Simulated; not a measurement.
Data:

```xyz
1
Lattice="8.6767 0.0000 0.0000 4.3384 7.5142 0.0000 4.3384 -2.5047 1.7823" Properties=species:S:1:pos:R:3 pbc="T T T"
Cs     0.0000     0.0000     0.0000
```

No spin polarisation.

Computed with DFT with PBE, PAW potentials and a 420 eV plane-wave cutoff, no spin-orbit coupling. k-mesh 15×15×15 (Γ-centred); smearing 0.1 eV (Fermi–Dirac).

Q: Estimate the band gap.

A: Zero.

Q: What space group does the calculation give?

A: R-3m (No. 166).

Q: What is the computed mean in-plane stress (compression positive)?

A: 0.0 GPa.

The cells carry an imposed strain or load. Whether these cells are dynamically stable was not tested. The cell was made from Cs in the bcc (W type) structure (space group Im-3m, No. 229) by this change: biaxial strain −0.42 %, plane normal [111], relaxed out of plane.
